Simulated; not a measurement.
Here is the system:

```xyz
2
Lattice="0.0000 2.1106 2.1106 2.1106 0.0000 2.1106 2.1106 2.1106 0.0000" Properties=species:S:1:pos:R:3 pbc="T T T"
Al     0.0000     0.0000     0.0000
N      1.0553     1.0553     1.0553
```

Calculation: PBE with spin-orbit coupling, rigid bands (plane waves, PAW). Condition of this run: hydrostatic pressure of 27 GPa (compression positive) (the target of the relaxation). How the cell was made: cell and atoms relaxed with PBEsol, then loaded as said.

### Question
What conductivity effective mass do dilute electrons have at 300 K?

### Answer
0.37 mₑ.

### Question
What conductivity effective mass do dilute holes have at 300 K?

### Answer
1.44 mₑ.

### Question
And the band gap?

### Answer
3.37 eV at this level; semilocal functionals usually fall short of the measured gap.

Rigid bands, one relaxation time for all states, no polarons. Geometry: cell and atoms relaxed with PBEsol.

AlN under load (space group F-43m) is not the form stable at room temperature and pressure; it is a metastable, high-pressure, high- or low-temperature or hypothetical form.
